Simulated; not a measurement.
Surface energy of the (001) surface of beta Mo2N in its 1x1 cell (cut with top plane 2 Mo + N, bottom plane 2 Mo + N), each plane buckled in the ideal cut, with its Mo atoms 0.09 Å above and below the N, worked from total energies, which count from the potentials' own zero.

These are RPBE, at the PBE geometry (plane waves to 420 eV, PAW) values and carry that method's errors.

Model: 18-atom slab, Mo12N6, 10.2 Å thick at the start (thin: gaps and levels are the slab's own), 9x9x1 mesh, Fermi-Dirac 0.1 eV, dipole correction, single point; on the structure that PBE left under its start's symmetry; no spin, no spin-orbit, no U.

```
quantity                                                value
---------------------------------------------  --------------
slab, Mo12N6                                   -61870.4583 eV
bulk cell, Mo4N2, on the slab's in-plane mesh  -20624.4976 eV
area of one face                                    18.092 Å²
```

**Question.** What surface energy follows, as the mean over the slab's two faces?

**Answer.** the slab holds N = 3 bulk cells, so E(slab) − N·E(bulk) = 3.034 eV. Divided by 2A = 36.18 Å² this is 83.9 meV/Å², and with 1 eV/Å² = 16.02 J/m², γ = 1.34 J/m².
